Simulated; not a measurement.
Consider Os-vacancy pair (Os on one host W site, one W site vacant) in bcc W, neutral cell. The step: Os and the vacancy change places (Os-vacancy distance between ideal sites 2.76 Å throughout); the atom moves 2.76 Å along (0.50, 0.50, 0.50) of the unit cell; the moving atom starts with neighbours W at 2.73, 2 W at 2.74, 4 W at 2.76, 3 W at 3.15, 2 W at 3.18, W at 3.22 Å and ends with W at 2.73, 2 W at 2.74, 4 W at 2.76, 3 W at 3.15, 2 W at 3.18, W at 3.22 Å. DFT values are from the program (plane-wave PAW, 420 eV unless said) in a cell of 36 host sites, spin-restricted, static, with no finite-size correction. Forms of the defect that were not tried may lie lower. For the PBE band: the saddle point's order was not checked, and it lies on a symmetry element of the cell, where a band can be held.

```tsv
Level	Forward barrier (eV)	Cost of the band or of the saddle's single point
CHGNet universal potential (has no charge state), its own band	0.77	-
PBE, a 2×2×3 k-point mesh shifted by half a step, band relaxed	1.37	around 90 core-minutes (rough)
PBE, a 3×3×5 k-point mesh shifted by half a step, same geometries	1.53	about 7 core-minutes (a rough figure)
r2SCAN at 500 eV, a 2×2×3 k-point mesh shifted by half a step, same geometries	1.60	roughly 5 core-minutes
```

The program is a quantum-chemistry and plane-wave code.
